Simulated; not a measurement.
# Smallest direct gap on the k points sampled of HfO₂ (model structure, started from the 3R-MoS2 type, R3m, No. 160, 3 atoms in the cell) at several levels of theory

No measured value is used here.

LDA is at its own relaxed cell (12.59 Å³/atom), the other two levels are at the PBE-D3(BJ) cell (13.47 Å³/atom).

Put these levels in order of the smallest direct gap on the k points sampled that they give for HfO₂ (model structure, started from the 3R-MoS2 type, R3m, No. 160, 3 atoms in the cell), smallest first: LDA, dielectric-dependent PBEsol hybrid, r²SCAN+SOC.

LDA (1.93 eV), r²SCAN+SOC (2.41 eV), dielectric-dependent PBEsol hybrid (3.91 eV)

At these levels the smallest gap is indirect and lower: r²SCAN+SOC 1.76, LDA 1.20, dielectric-dependent PBEsol hybrid 3.22 eV. Computed values are for a static lattice. Levels without +SOC have no spin–orbit coupling; where heavier elements are present it shifts gaps, mostly down, and can invert bands.  Values are at the PBE-D3(BJ) cell; LDA at the level's own equilibrium cell. Cutoffs and k meshes differ between the levels. The program's density-functional and Hartree–Fock values are scalar-relativistic unless marked +SOC, with PAW data made under PBE.

A model structure was made by putting elements into a prototype or built by hand; it is no filed structure, need not be a known phase, and can be a saddle point held by its symmetry.
